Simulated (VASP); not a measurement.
**MgF2: band gap against strain**

MgF2 (rutile, P4_2/mnm, 11.269 Å³/atom and stress up to 0.30 GPa in the relaxed cell, c along z) under an equal strain ε along all three axes. PBE in VASP (plane waves, PAW), 600 eV, 8×8×10 Γ-centred mesh, Gaussian smearing 0.05 eV; ions are relaxed, or left where forces stay under 0.02 eV/Å, within the symmetry of each cell. Gaps are the smallest on the run's k-mesh, which can miss an edge that lies off it, without spin-orbit coupling; in all rows the valence edge lies at Γ and the conduction edge at Γ.

Here s stands for strain and Eg for gap.

| strain (%) | gap (eV) |
|---|---|
| 0.00 | 6.856 |
| 0.50 | 6.758 |
| 1.00 | 6.661 |
| 1.50 | 6.567 |
| 3.00 | ? |

Task: Using a straight line, estimate the missing Eg at s = 3.00 from the other rows, showing the fit.

Result: Means: s 0.75000, Eg 6.7105. About the means, the sum of products is -0.24100 and the sum of squares of s is 1.2500; the slope is their ratio. Least squares gives Eg = 6.8551 - 0.19280·s. Residuals (row less fit): 0.0009, -0.0007, -0.0013, 0.0011; standard error 0.0014 (degrees of freedom: 2). Over these rows the gap moves by -19.3 ± 0.1 eV per unit strain, or -6.4 eV per unit of ln V. At the withheld row, Eg = 6.8551 - 0.19280 × 3.0 = 6.2767 eV. The calculation gives 6.293 eV, 0.0163 eV above the prediction (2.9 % of the range of Eg in the table). The row lies outside the fitted rows, so this is an extrapolation. From the scatter of the fitted rows alone, a prediction at this place has a standard error of 0.0033 eV, so the miss is 4.9 times that.

A polynomial of degree 2 through the 6 other runs of the series gives 6.293 there, so most of the miss is curvature that the fit leaves out. Rows are the converged runs of the series near zero and its far end, less any whose ions stayed unrelaxed beside relaxed ones; series whose fitted rows scatter by over a few per cent of the range, as at a crossing or softening among them, aren't shown in this form. Most that stay on the fit to the last digits aren't either.
